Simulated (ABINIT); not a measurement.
# Input and output of a self-consistent single point for BaF₂ (Fm-3m, 3 atoms in the cell) (ABINIT)

Method of the run: PBE, norm-conserving pseudopotentials (PseudoDojo nc-sr-05 PBE standard) (plane waves; ABINIT).

This input was run:

```
# BaF2, PseudoDojo nc-sr-05 PBE standard
pp_dirpath "./"
pseudos "Ba.upf, F.upf"
acell 3*1.0 Angstrom
rprim
        -0.0000000000    3.0366000000    3.0366000000
         3.0366000000   -0.0000000000    3.0366000000
         3.0366000000    3.0366000000   -0.0000000000
natom 3
ntypat 2
znucl 56 9
typat 1 2 2
xcart
         0.0000000000    0.0000000000    0.0000000000
         2.8691711750    2.8691711750    2.8691711750
         8.6075135251    8.6075135251    8.6075135251
ecut 42 Ha
occopt 3
tsmear 0.05 eV
nband 17
kptopt 1
ngkpt 8 8 8
nshiftk 1
shiftk 0 0 0
nstep 80
tolvrs 1.0e-12
prtwf 0
prtden 0
enunit 1
```

The program printed (abridged):

```
 Symmetries : space group Fm -3 m (#225); Bravais cF (face-center cubic)

 -outvars: echo values of preprocessed input variables --------
            acell      1.8897261329E+00  1.8897261329E+00  1.8897261329E+00 Bohr
             ecut      4.20000000E+01 Hartree
           enunit           1
              ixc     -101130
         kptrlatt        8    0    0      0    8    0      0    0    8
          kptrlen      6.49219329E+01
            natom           3
            nband          17
            ngfft          48      48      48
             nkpt          29
            nstep          80
             nsym          48
           ntypat           2
           occopt           3
            rprim     -0.0000000000E+00  3.0366000000E+00  3.0366000000E+00
                       3.0366000000E+00 -0.0000000000E+00  3.0366000000E+00
                       3.0366000000E+00  3.0366000000E+00 -0.0000000000E+00
          spgroup         225
           tolvrs      1.00000000E-12
           tsmear      1.83746627E-03 Hartree
            typat      1  2  2
             xred      0.0000000000E+00  0.0000000000E+00  0.0000000000E+00
                       2.5000000000E-01  2.5000000000E-01  2.5000000000E-01
                       7.5000000000E-01  7.5000000000E-01  7.5000000000E-01
            znucl       56.00000    9.00000

== DATASET  1 ==================================================================

 Real(R)+Recip(G) space primitive vectors, cartesian coordinates (Bohr,Bohr^-1):
 R(1)=  0.0000000  5.7383424  5.7383424  G(1)= -0.0871332  0.0871332  0.0871332
 R(2)=  5.7383424  0.0000000  5.7383424  G(2)=  0.0871332 -0.0871332  0.0871332
 R(3)=  5.7383424  5.7383424  0.0000000  G(3)=  0.0871332  0.0871332 -0.0871332
 Unit cell volume ucvol=  3.7791085E+02 bohr^3
 Angles (23,13,12)=  6.00000000E+01  6.00000000E+01  6.00000000E+01 degrees

 getcut: wavevector=  0.0000  0.0000  0.0000  ngfft=  48  48  48
         ecut(hartree)=     42.000   => boxcut(ratio)=   2.02745

12 -101130 3 -1 1950                          pspcod,pspxc,lmax,lloc,mmax
     nproj     2     2     2     2

12 -101130 2 -1 832                           pspcod,pspxc,lmax,lloc,mmax
     nproj     2     2     1     0

   7.90156759E+02                                ecore*ucvol(ha*bohr**3)

_setup2: Arith. and geom. avg. npw (full set) are    4912.252    4912.234

--- !BeginCycle
solver: {iscf: 7, nstep: 80, nline: 4, wfoptalg: 0, }
tolerances: {tolvrs: 1.00E-12, }
...

     iter   Etot(hartree)      deltaE(h)  residm     vres2
 ETOT  1  -77.388914102509    -7.739E+01 9.517E-02 5.566E+02
 ETOT  2  -77.393908299072    -4.994E-03 1.176E-02 6.644E+02
 ETOT  3  -77.562745352231    -1.688E-01 4.527E-03 1.704E+01
 ETOT  4  -77.565863236942    -3.118E-03 9.906E-04 6.894E-01
 ETOT  5  -77.565928339010    -6.510E-05 6.594E-04 3.480E-02
 ETOT  6  -77.565929576054    -1.237E-06 3.034E-04 3.147E-03
   [... 2 lines left out ...]
 ETOT  9  -77.565929666937    -6.619E-10 1.790E-04 4.580E-08
 ETOT 10  -77.565929666941    -4.519E-12 1.382E-04 3.678E-08
 ETOT 11  -77.565929666950    -8.725E-12 1.271E-04 4.440E-10
 ETOT 12  -77.565929666948     2.061E-12 9.874E-05 8.005E-11
 ETOT 13  -77.565929666952    -4.420E-12 8.705E-05 6.310E-13

 At SCF step   13       vres2   =  6.31E-13 < tolvrs=  1.00E-12 =>converged.

 Cartesian components of stress tensor (hartree/bohr^3)
  sigma(1 1)= -1.81520049E-04  sigma(3 2)=  0.00000000E+00
  sigma(2 2)= -1.81520049E-04  sigma(3 1)=  0.00000000E+00
  sigma(3 3)= -1.81520049E-04  sigma(2 1)=  0.00000000E+00

 ----iterations are completed or convergence reached----

 reduced coordinates (array xred) for    3 atoms
       0.000000000000      0.000000000000      0.000000000000
       0.250000000000      0.250000000000      0.250000000000
       0.750000000000      0.750000000000      0.750000000000
 cartesian forces (eV/Angstrom) at end:
    1      0.00000000000000    -0.00000000000000    -0.00000000000000
    2     -0.00000000000000     0.00000000000000    -0.00000000000000
    3      0.00000000000000    -0.00000000000000     0.00000000000000
 frms,max,avg= 2.2026807E-27 3.2172211E-27   0.000E+00  0.000E+00  0.000E+00 e/A
 length scales=  1.889726132886  1.889726132886  1.889726132886 bohr
              =  1.000000000000  1.000000000000  1.000000000000 angstroms
 Fermi (or HOMO) energy (eV) =   5.88753   Average Vxc (eV)=  -9.16688
 Eigenvalues (   eV  ) for nkpt=  29  k points:
 kpt#   1, nband= 17, wtk=  0.00195, kpt=  0.0000  0.0000  0.0000 (reduced coord)
 -21.43803  -17.56678  -17.39623   -6.15618   -6.15618   -6.15618   -0.26461   -0.26461
  -0.26461    1.27016    1.27016    1.27016    8.53563   10.92932   10.92932   13.38006
  13.38141
 prteigrs : prtvol=0 or 1, do not print more k-points.

--- !EnergyTerms
comment             : Components of total free energy in Hartree
kinetic             :  3.90913679665747E+01
hartree             :  2.04390843667386E+01
xc                  : -1.77941436430015E+01
Ewald energy        : -5.39850406264491E+01
psp_core            :  2.09085489423636E+00
local_psp           : -6.60968096565759E+01
non_local_psp       : -1.31124296847539E+00
internal            : -7.75659296669523E+01
'-kT*entropy'       :  1.88158938529914E-15
total_energy        : -7.75659296669523E+01
total_energy_eV     : -2.11067628662520E+03
band_energy         : -5.23001723203790E+00
...

-Cartesian components of stress tensor (GPa)         [Pressure=  5.3405E+00 GPa]
- sigma(1 1)= -5.34050333E+00  sigma(3 2)=  0.00000000E+00
- sigma(2 2)= -5.34050333E+00  sigma(3 1)=  0.00000000E+00
- sigma(3 3)= -5.34050333E+00  sigma(2 1)=  0.00000000E+00

 Calculation completed.
```

The run converged in 13 iterations.

The starting cell comes from a database of computed structures (which also holds hypothetical and non-ambient phases and stackings), without a prior relaxation at this level. Its lattice was rescaled by a random factor within 2.5 % of one. With a pressure of about 5 GPa the cell is away from its equilibrium volume at this level.

Cost on one core of a shared machine: roughly 2 min.
